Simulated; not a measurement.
Here is the system:

```yaml
crystal:
  lattice:
    - [0.00000, 2.17831, 2.17831]
    - [2.06635, 0.00000, 2.17831]
    - [2.06635, 2.17831, 0.00000]
  atoms:
    - { symbol: C, position: [0.75000, 0.75000, 0.75000] }
    - { symbol: Si, position: [0.00000, 0.00000, 0.00000] }
```

No spin polarisation.

Level of theory: r2SCAN, PAW, cutoff 500 eV, spin-orbit coupling left out, earlier PAW set. Settings: 13×13×13 k-points, 0.05 eV Fermi–Dirac smearing.

Q: Predict the electron mass.

A: 0.56 mₑ along k, 0.24 mₑ across.

Q: Predict the band gap.

A: 1.11 eV.

Q: What gap character does the calculation give?

A: Indirect, Γ → M (body-centred tetragonal label; the X point along the strained axis in the cubic parent).

The cells carry an imposed strain or load. Masses are band curvatures over ±0.01 Å⁻¹ around the edge. Along k means along the line from Γ to the band edge. No phonon test of stability was made. The cell was made from SiC in the zinc blende structure (space group F-43m, No. 216) by this change: uniaxial strain ε_xx = −5.14 %.
